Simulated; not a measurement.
The reference is WS$_{2}$ (space group P6_3/mmc, No. 194; a = 3.154 Å, c = 12.141 Å; layered, stacked along the Cartesian z axis). Axes: x lies along a and z along c of the hexagonal cell.

Calculations: PBE-D3(BJ)/PAW, no SOC.

For the base:

- Band gap: 0.88 eV

The change: uniaxial strain ε_xx = +3.00 %, all other strain components held at zero, atoms relaxed at fixed cell.

Question: What happens to the stress?

Answer: The stress (xx, yy, zz, yz, xz, xy; compression positive) is (-6.74, -1.62, -0.30, 0.00, 0.00, 0.00) GPa.

Question: How does this affect the band gap?

Answer: The band gap goes up by 0.01 eV, from 0.88 eV to 0.89 eV.

Question: Predict the new energy relative to the base.

Answer: The energy grows by 11 meV/atom.

Question: What happens to the largest internal atomic displacement?

Answer: The largest internal atomic displacement is 0.025 Å.

Spin-orbit coupling, missing from the scalar runs, can matter with W. Gaps are read on the SCF mesh and a high-symmetry path. No phonon test of stability was made.
